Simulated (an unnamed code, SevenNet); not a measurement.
For corundum In2O3 (high-pressure phase), the machine-learned potential SevenNet-l3i5 (trained on PBE and PBE+U data) gives:

- lattice constant a: 5.577 Å
- lattice parameter c: 14.788 Å

### Question
What does r²SCAN+rVV10 (unnamed code, PAW) give for the same quantities?

### Answer

- lattice constant a: 5.499 Å (shrinks by 1.4 %)
- lattice parameter c: 14.490 Å (shrinks by 2.0 %)

Changes are worked out from the printed values.

Unless a cell is named, each level is at its own relaxed cell (SevenNet-l3i5 13.28, r²SCAN+rVV10 12.65 Å³/atom).

The unnamed code's density-functional and Hartree–Fock values are scalar-relativistic unless marked +SOC, with PAW data made under PBE.
